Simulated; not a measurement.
Starting geometry of a relaxation of a model of amorphous Si₁₈B₆O₄₅, as a machine-learned potential (CHGNet) left it. It is a model cell: composition and starting density were chosen by hand, and all elements were melted together.

```
CELL_PARAMETERS angstrom
      9.77793     0.00000     0.00000
      0.00000     9.77793     0.00000
      0.00000     0.00000     9.77793
ATOMIC_POSITIONS crystal
  Si 0.89059 0.63711 0.04568
  Si 0.47385 0.24200 0.30459
  Si 0.18044 0.27085 0.33255
  Si 0.07999 0.82580 0.56211
  Si 0.66207 0.35265 0.54056
  Si 0.82321 0.97074 0.44637
  Si 0.81607 0.36124 0.04079
  Si 0.95248 0.25685 0.54627
  Si 0.50997 0.17405 0.76050
  Si 0.33316 0.85649 0.96841
  Si 0.07149 0.23549 0.12387
  Si 0.29734 0.73872 0.35488
  Si 0.32231 0.97781 0.66857
  Si 0.19111 0.63086 0.08204
  Si 0.74433 0.99047 0.87040
  Si 0.52079 0.34499 0.01009
  Si 0.73967 0.87037 0.16984
  Si 0.97320 0.22571 0.85260
  B  0.39439 0.97822 0.21906
  B  0.63984 0.62942 0.54347
  B  0.58219 0.86204 0.58870
  B  0.42309 0.59410 0.96026
  B  0.58024 0.71085 0.33656
  B  0.90766 0.77068 0.78597
  O  0.60123 0.50167 0.57908
  O  0.19094 0.78867 0.02360
  O  0.61748 0.25873 0.66874
  O  0.38978 0.96756 0.07909
  O  0.44682 0.25507 0.89179
  O  0.88524 0.11498 0.49600
  O  0.53008 0.50447 0.95900
  O  0.70762 0.93951 0.02343
  O  0.60435 0.29213 0.39548
  O  0.37549 0.13524 0.66986
  O  0.90026 0.37019 0.89540
  O  0.02081 0.75450 0.70252
  O  0.78716 0.98042 0.28402
  O  0.67381 0.28135 0.02091
  O  0.61611 0.73251 0.63467
  O  0.90854 0.26918 0.14496
  O  0.03931 0.57216 0.07263
  O  0.86585 0.76466 0.14789
  O  0.16020 0.36393 0.19169
  O  0.68909 0.65999 0.41120
  O  0.12549 0.13026 0.24693
  O  0.33401 0.27125 0.39214
  O  0.18672 0.72610 0.47952
  O  0.59998 0.78913 0.22155
  O  0.07630 0.31308 0.45254
  O  0.17332 0.96212 0.59509
  O  0.47781 0.07827 0.27378
  O  0.67642 0.94276 0.52306
  O  0.59796 0.03744 0.80530
  O  0.30209 0.92976 0.82540
  O  0.82837 0.36791 0.54048
  O  0.44553 0.73220 0.94548
  O  0.29397 0.54248 0.98400
  O  0.24477 0.63501 0.23781
  O  0.45838 0.32956 0.16317
  O  0.85909 0.10885 0.87587
  O  0.87982 0.67674 0.88525
  O  0.44549 0.89373 0.59352
  O  0.02292 0.23613 0.69645
  O  0.81891 0.87835 0.77102
  O  0.31758 0.89637 0.30386
  O  0.78457 0.51646 0.09035
  O  0.94494 0.85883 0.46996
  O  0.09839 0.19750 0.96327
  O  0.45218 0.68369 0.38950
```

Calculation: PBE, scalar-relativistic without spin-orbit coupling (plane waves to 420 eV, PAW). Sampling: the zone centre alone; Fermi-Dirac width 0.02 eV; no spin polarisation. The cell is held.

Bonds are counted up to Si-Si 2.60 Å, Si-B 2.28 Å, Si-O 1.88 Å, B-B 1.97 Å, B-O 1.62 Å, O-O 1.58 Å. Two cations that share two anions don't count as bonded, nor two that share one unless they lie closer than Si-Si 2.38 Å, Si-B 2.09 Å, B-B 1.80 Å.

Question: What does the relaxation do?

Answer: The energy falls by 2 meV/atom in 8 steps, and the largest force component goes from 0.36 to 0.013 eV/Å. Self-consistency was reached. Stress components of up to 4.1 GPa stay. Mean coordination at one set of cut-offs (metal atoms count anions alone where O, N, F or Cl are present): Si 4.00 to 4.00, B 3.00 to 3.00, O 2.00 to 2.00.

Question: How do the atoms move (Å, apart from the cell's own change and a common shift)?

Answer: 
```
atom     dx     dy     dz
----  -----  -----  -----
O58   -0.39   0.12   0.07
O41    0.05  -0.03  -0.31
O57    0.16   0.00   0.26
O62   -0.04   0.19  -0.23
O69   -0.10  -0.06  -0.24
O54    0.18  -0.12  -0.08
O39   -0.17   0.08  -0.10
O27   -0.04   0.10   0.18
B22    0.13  -0.01   0.14
B21   -0.06   0.09  -0.16
O61   -0.16  -0.05  -0.09
O29   -0.02  -0.05   0.17
O33   -0.04  -0.06   0.16
O59    0.06   0.07   0.14
O56    0.13  -0.02   0.07
O47    0.08   0.08   0.09
B23   -0.06  -0.05  -0.12
B20   -0.14   0.03  -0.02
O44   -0.13  -0.03  -0.03
O34   -0.03   0.05   0.13
O42    0.08  -0.06  -0.09
Si5   -0.03   0.02   0.13
Si9   -0.02   0.02   0.13
Si1    0.01  -0.07  -0.11
O38    0.01  -0.07   0.10
Si16   0.03  -0.03   0.12
O31    0.09  -0.05   0.07
O37    0.08  -0.09  -0.05
O48    0.05  -0.06  -0.09
Si17   0.07  -0.08  -0.05
Si10   0.11  -0.03  -0.02
O50   -0.04   0.06   0.09
Si12  -0.09   0.05  -0.05
O26    0.08  -0.01  -0.07
Si2   -0.02   0.01   0.11
O65   -0.06   0.03  -0.07
O55   -0.04  -0.01   0.10
O66    0.07  -0.06   0.02
O60    0.06  -0.06   0.00
O46   -0.04   0.03   0.07
O52    0.01   0.05  -0.07
O35   -0.05  -0.07  -0.02
O25   -0.02   0.04   0.07
O49   -0.06   0.04  -0.03
B24   -0.06  -0.03  -0.05
Si7    0.02  -0.07   0.02
O40    0.05  -0.05   0.00
O28    0.06   0.02  -0.04
O64   -0.01   0.00  -0.07
O32    0.05  -0.04  -0.03
O51   -0.05   0.03   0.01
Si4    0.01   0.03   0.05
O30   -0.01   0.02  -0.06
B19   -0.03   0.04  -0.04
O45    0.06   0.02   0.00
Si11   0.06   0.00  -0.02
O68    0.04   0.02  -0.03
Si13   0.02   0.04  -0.02
Si6    0.03   0.00  -0.04
O67    0.03   0.02   0.02
Si3   -0.01   0.04   0.01
Si18   0.02  -0.02  -0.02
O36   -0.01  -0.03   0.02
Si15   0.02  -0.02  -0.02
O53    0.02   0.02   0.02
Si14  -0.02   0.02  -0.01
O43    0.02   0.02   0.00
O63    0.01  -0.02  -0.02
Si8   -0.02   0.01  -0.01
```
